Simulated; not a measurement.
The structure below was relaxed with r2SCAN, without spin-orbit coupling.

Space group Pm-3m (No. 221); a = b = c = 5.600 Å, α = β = γ = 90.00°

| atom | site | symmetry | x | y | z |
|---|---|---|---|---|---|
| Cs | 1a | m-3m | 0.0000 | 0.0000 | 0.0000 |
| Hg | 1b | m-3m | 0.5000 | 0.5000 | 0.5000 |
| Br | 3c | 4/mm.m | 0.0000 | 0.5000 | 0.5000 |

**Question.** Write out a cell with all atoms.

**Answer.** 
```xyz
5
Lattice="5.6001 0.0000 0.0000 0.0000 5.6001 0.0000 0.0000 0.0000 5.6001" Properties=species:S:1:pos:R:3 pbc="T T T"
Cs     0.0000     0.0000     0.0000
Hg     2.8001     2.8001     2.8001
Br     0.0000     2.8001     2.8001
Br     2.8001     2.8001     0.0000
Br     2.8001     0.0000     2.8001
```
This is the conventional cell.

Swap products start from the parent's structure and symmetry; they can be hypothetical, and stability was not tested.
